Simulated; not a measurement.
Output of an unnamed-code run (abridged):

```
WARN dft: RAYON_NUM_THREADS=1 ignored (pool sized by the plan → 1); use --threads N
Pseudopotentials: kind: paw
Pseudopotential: Si, paw, valence charge 4
Pseudopotential: Mo, paw, valence charge 14
Crystal: 3 atoms, lattice volume = 39.840 Å³
Basis set: ecut = 420 eV, 769 PW (Γ), exchange–correlation on 64×64×64 points (8 copies of the dense FFT grid, shifted against one another)
Bands: 15, of which v1, the nominal top of the filled ones, is band 11 counted from 1 (10 counted from 0)
Symmetry: 8 space group operations
Space group: I4mm (ITA 107), of the structure as read, at distance tolerance 3.4e-5 Å
k-points: 244 of 2744 (time reversal used)
Initial density: superposition of atomic densities (neutral atoms: chi_scale 0, normalization atom), corrected by the library's trained network
Initial wavefunctions: pseudopotential atomic-orbital guess
Eigensolver: davidson
Functional: x = pbe(κ = 0.804, μ = 0.2195149727645171), c = pbe(β = 0.06672455060314922)
SCF iter   1: F=—  HF=-6229.099358 eV  |F-HF|=—  |Δ(HF+E_count)|=         —  Δρ=4.94e-3  dr2=9.15e-3  ethr=1.77e-3  ⟨swp⟩=5.1  Hψ=20772  notcnv=0
all-band conjugate gradients solve this SCF's bands
preconditioner: auto → Kerker (q_TF=auto, 2.471 Å⁻¹)
SCF iter   2: F=—  HF=-6229.098039 eV  |F-HF|=—  |Δ(HF+E_count)|=   1.32e-3  Δρ=2.65e-3  dr2=2.75e-3  ethr=4.16e-5  ⟨swp⟩=1.1  Hψ=5626  notcnv=0
SCF iter   3: F=—  HF=-6229.097443 eV  |F-HF|=—  |Δ(HF+E_count)|=   5.96e-4  Δρ=4.82e-4  dr2=1.77e-4  ethr=1.25e-5  ⟨swp⟩=2.7  Hψ=6124  notcnv=0
SCF iter   4: F=—  HF=-6229.097407 eV  |F-HF|=—  |Δ(HF+E_count)|=   3.69e-5  Δρ=1.52e-4  dr2=7.03e-6  ethr=8.04e-7  ⟨swp⟩=2.3  Hψ=4871  notcnv=0
SCF iter   5: F=—  HF=-6229.097406 eV  |F-HF|=—  |Δ(HF+E_count)|=   4.74e-7  Δρ=2.69e-5  dr2=2.86e-7  ethr=3.19e-8  ⟨swp⟩=2.1  Hψ=5184  notcnv=0
SCF iter   6: F=-6229.097406 eV  HF=-6229.097406 eV  |F-HF|=2.20e-9  |Δ(HF+E_count)|=   1.80e-8  Δρ=4.57e-6  dr2=6.60e-9  ethr=4.55e-10  ⟨swp⟩=5.0  Hψ=15680  notcnv=0
SCF 1 converged in 6 iterations: F = -6229.097406 eV  dr2 = 6.60e-9
SCF converged after 6 iterations
Free energy (F): -6229.097406 eV
Harris-Foulkes:  -6229.097406 eV  (|F-HF|=2.20e-9)
Internal energy: -6229.095868 eV  (E = F + TS)
E sigma→0 (E₀):  -6229.096637 eV
Entropy (-TS):   -0.001538 eV (-0.513 meV/atom)
Fermi energy:    16.170041 eV
--- Per-component energies (eV) ---
  E_band       = -42.880614
  E_kinetic    = 532.221973
  E_local      = -1138.772289  (includes V_loc(G=0)·N_el)
  E_nonlocal   = 192.825438
  E_hartree    = 424.605122
  E_xc         = -298.841492
  E_vxc        = -329.313118  (∫ρ·V_xc dr)
  E_paw        = -4226.881397  (= ΣΔE_a)
  E_vpaw       = -149.050712  (= ΣTr[D̂ρ^β])
  E_aug_tail   = 0.000049  (compensation charges beyond the density's cutoff)
  E_ewald      = -1714.253271
  E_smearing   = -0.001538  (= −TS)
  E_closure    = -0.000000  (closes the sum)
  Σ components = -6229.097406   (vs F -6229.097406, Δ=0.00e0)
--- Forces (eV/Å), atoms counted from 1 ---
  atom   1  Si    -0.00000000     0.00000000    -0.63130042
  atom   2  Si     0.00000000    -0.00000000     0.27761491
  atom   3  Mo     0.00000000     0.00000000     0.35368566
  max |Σ_I F_I| component: 1.49e-7 eV/Å
--- Stress (GPa, compression-positive) ---
        4.236946       0.000000       0.000000
        0.000000       4.236946       0.000000
        0.000000       0.000000       5.212154
  P = ⅓ Tr σ = 4.5620 GPa (45.620 kbar)
  The stress holds the Pulay correction. Without it, at fixed plane waves, as pw.x and ABINIT print it: P = 4.5224 GPa
--- Band table (eV; the first three rows and the last of 244) ---
  k-point 0: bands = ["-44.5492", "-18.7243", "-18.6108", "-18.6108", "2.6236", "9.8158", "12.7796", "13.1421", "13.4411", "13.4411", "16.5921", "19.2032", "19.2449", "19.8756", "19.8756"]
  k-point 1: bands = ["-44.5473", "-18.7217", "-18.6236", "-18.6218", "2.7820", "9.9577", "12.1994", "13.0338", "13.1931", "14.0593", "16.0204", "18.8108", "19.5194", "19.6417", "19.9446"]
  k-point 2: bands = ["-44.5421", "-18.7147", "-18.6585", "-18.6524", "3.2459", "10.3297", "11.5410", "12.1588", "13.3415", "14.6503", "14.7983", "18.4283", "19.5882", "19.8404", "20.0725"]
  k-point 243: bands = ["-44.5485", "-18.7505", "-18.6126", "-18.6126", "4.4556", "6.1835", "12.6375", "13.8018", "15.5186", "15.5186", "15.6550", "15.6550", "16.7351", "20.8810", "21.5190"]
```

The structure:

```
CELL_PARAMETERS angstrom
     -1.59698     1.59698     3.90537
      1.59698    -1.59698     3.90537
      1.59698     1.59698    -3.90537
ATOMIC_POSITIONS crystal
  Si 0.67140 0.67140 0.00000
  Si 0.33500 0.33500 0.00000
  Mo 0.00000 0.00000 0.00000
```

**Question.** Reconstruct the input of this run.

**Answer.** Other spellings and defaults could give the same log, and not every line can be read from it. The input that was run (DFT, PBE, plane waves, default PAW files):

Unnamed-code input:
```yaml
crystal:
  lattice:
    - [-1.596975, 1.596975, 3.905375]
    - [1.596975, -1.596975, 3.905375]
    - [1.596975, 1.596975, -3.905375]
  atoms:
    - { symbol: Si, position_ang: [-0.000000, 0.000000, 5.244145] }
    - { symbol: Si, position_ang: [-0.000000, 0.000000, 2.616601] }
    - { symbol: Mo, position_ang: [0.000000, 0.000000, 0.000000] }
basis:
  ecutwfc: 420.0
kpoints:
  mp_grid: { grid: [14, 14, 14] }
hamiltonian:
  xc: pbe
  pseudopotentials: { kind: paw }
scf:
  occupations: { method: gaussian, width: 0.1 }
output:
  forces: true
  eigenvalues: true
  stress: true
```

The starting cell has typed, rounded lattice constants, without a prior relaxation at this level. Its lattice was rescaled by up to half a per cent. One atom was moved a little off its site on purpose. Spin polarisation is off. With a pressure of about 5 GPa the cell is away from its equilibrium volume at this level. The unnamed code's pressure includes its estimate of the finite-basis (Pulay) stress.

The unnamed code is a first-principles code.
